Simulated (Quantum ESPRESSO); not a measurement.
What a tighter setting buys: K_POINTS, RbAlF4 (P4/mmm, 6 atoms in the cell)

```
RbAlF4
1.0
    3.65860     0.00000     0.00000
    0.00000     3.65860     0.00000
    0.00000     0.00000     6.30610
Rb Al F
1 1 4
Direct
  0.50000   0.50000   0.50000
  0.00000   0.00000   0.00000
  0.50000   0.00000   0.00000
  0.00000   0.50000   0.00000
  0.00000   0.00000   0.27700
  0.00000   0.00000   0.72300
```

Method of the run: PBEsol, GBRV 1.5 ultrasoft (PBESOL) pseudopotentials (plane waves; Quantum ESPRESSO 7.5).

Base settings: ecutwfc = 40 Ry; ecutrho = 200 Ry; occupations = smearing; smearing = marzari-vanderbilt; degauss = 0.0073499 Ry; potentials = {Rb: rb_pbesol_v1.uspp.F.UPF, Al: al_pbesol_v1.uspp.F.UPF, F: f_pbesol_v1.4.uspp.F.UPF}; K_POINTS = automatic 9 9 5 0 0 0; conv_thr = 1e-10 Ry.

Misses are taken against the tightest run, automatic 18 18 10 0 0 0, which need not be fully converged itself. The energy is the free energy per atom.

The count of work is k-points × plane waves × bands × iterations; it is no time, and leaves out set-up, grids and terms that scale otherwise. Core times come from one kind of shared machine and are given to one figure; runs under 30 s give none.

The starting cell comes from a database of published, mostly measured structures (it also holds non-ambient and calculated ones), without a prior relaxation at this level.

The runs (K_POINTS): automatic 1 1 1 0 0 0 | automatic 2 2 1 0 0 0 | automatic 2 2 2 0 0 0 | automatic 3 3 2 0 0 0 | automatic 4 4 2 0 0 0 | automatic 4 4 3 0 0 0 | automatic 5 5 3 0 0 0 | automatic 6 6 4 0 0 0 | automatic 7 7 4 0 0 0 | automatic 9 9 5 0 0 0 | automatic 10 10 6 0 0 0 | automatic 12 12 7 0 0 0 | automatic 14 14 8 0 0 0 | automatic 18 18 10 0 0 0.

Problem. Which is the coarsest setting among those run that, with all tighter ones, holds the energy within 2 meV/atom of the reference, and what does it save?

Solution. automatic 3 3 2 0 0 0, off by 0.22 meV/atom; it needs 0.018 of the reference's count of work.

Problem. What does the step from automatic 1 1 1 0 0 0 to automatic 3 3 2 0 0 0 buy?

Solution. It takes the miss in the energy from 540 to 0.22 meV/atom, for 5.5 times the count of work.

| K_POINTS | energy less reference (meV/atom) | pressure less reference (GPa) | largest difference in the force on any atom (eV/Å) | count of work / reference | core time / reference (rough) |
|---|---|---|---|---|---|
| automatic 1 1 1 0 0 0 | 536.56 | 10.79 | 0.837 | 0.0033 | – |
| automatic 2 2 1 0 0 0 | 9.66 | 0.12 | 0.026 | 0.0090 | – |
| automatic 2 2 2 0 0 0 | 5.39 | 0.15 | 0.002 | 0.018 | – |
| automatic 3 3 2 0 0 0 | 0.22 | 0.00 | 0.000 | 0.018 | – |
| automatic 4 4 2 0 0 0 | 0.05 | 0.00 | 0.000 | 0.036 | 0.09 |
| automatic 4 4 3 0 0 0 | -0.02 | 0.00 | 0.000 | 0.036 | 0.08 |
| automatic 5 5 3 0 0 0 | 0.02 | 0.00 | 0.000 | 0.036 | 0.09 |
| automatic 6 6 4 0 0 0 | 0.01 | 0.00 | 0.000 | 0.091 | 0.2 |
| automatic 7 7 4 0 0 0 | 0.01 | 0.00 | 0.000 | 0.091 | 0.1 |
| automatic 9 9 5 0 0 0 | 0.00 | 0.00 | 0.000 | 0.14 | 0.1 |
| automatic 10 10 6 0 0 0 | 0.00 | 0.00 | 0.000 | 0.25 | 0.3 |
| automatic 12 12 7 0 0 0 | 0.00 | 0.00 | 0.000 | 0.34 | 0.5 |
| automatic 14 14 8 0 0 0 | 0.00 | 0.00 | 0.000 | 0.55 | 0.6 |
| automatic 18 18 10 0 0 0 | 0.00 | 0.00 | 0.000 | 1.0 | 1 |
